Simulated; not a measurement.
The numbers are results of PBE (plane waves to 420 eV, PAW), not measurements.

Planar average of the electrostatic potential across the slab, in eV from the Fermi level, for the (100) surface of silicon, 2 pairs of surface atoms bonded, B on one of 4 atoms under the surface, Cl on every dangling bond (bottom of the slab: built like the top, H on every dangling bond, free):

(z (Å), V (eV)): (3.85, 4.84); (4.15, 4.84); (4.44, 4.84); (4.74, 4.84); (5.04, 4.84); (5.33, 4.84); (5.63, 4.84); (5.93, 4.84); (6.22, 4.84); (6.52, 4.83); (6.81, 4.81); (7.11, 4.77); (7.41, 4.65); (7.70, 4.37); (8.00, 3.51); (8.30, 2.51); (8.59, 2.69); (8.89, 1.45); (9.19, -1.75); (9.48, -4.65); (9.78, -5.57); (10.07, -4.84); (10.37, -4.63); (10.67, -5.61); (10.96, -5.84); (11.26, -4.52); (11.56, -3.18); (11.85, -4.00); (12.15, -5.28); (12.44, -5.11); (12.74, -3.67); (13.04, -3.26); (13.33, -4.68); (13.63, -5.55); (13.93, -4.73); (14.22, -3.21); (14.52, -3.68); (14.81, -5.23); (15.11, -5.47); (15.41, -4.10); (15.70, -3.00); (16.00, -4.26); (16.30, -5.47); (16.59, -5.02); (16.89, -3.44); (17.19, -3.24); (17.48, -4.76); (17.78, -5.35); (18.07, -4.24); (18.37, -2.81); (18.67, -3.36); (18.96, -4.80); (19.26, -4.97); (19.56, -3.84); (19.85, -3.49); (20.15, -4.61); (20.44, -5.23); (20.74, -4.78); (21.04, -4.66); (21.33, -5.14); (21.63, -4.69); (21.93, -2.32); (22.22, 0.90); (22.52, 2.64); (22.81, 1.89); (23.11, -0.21); (23.41, -1.38); (23.70, -0.63); (24.00, 1.81); (24.30, 4.38); (24.59, 5.66); (24.89, 6.08); (25.19, 6.23); (25.48, 6.28); (25.78, 6.29); (26.07, 6.30); (26.37, 6.30); (26.67, 6.30); (26.96, 6.30); (27.26, 6.30); (27.56, 6.30); (27.85, 6.30)

Slab: 48 atoms, 15.8 Å thick at the start with caps and adatoms; k 4x4x1, smearing 0.025 eV, dipole-corrected; 8 atoms held, the rest relaxed; start symmetry kept, larger cells not searched; spin-polarised, no spin-orbit, no U. The slab shows no gap on its mesh. The starting moment vanished. It is one candidate, not shown to be the stable structure of the face.

The surface cell has an area of 59.84 Å². What dipole along the normal does the step between the two vacuum levels imply?

the top vacuum level lies 1.46 eV above the bottom one; p = −ε₀ A ΔV (ε₀ = 0.005526 e/(V·Å)) gives -0.48 e·Å a cell.
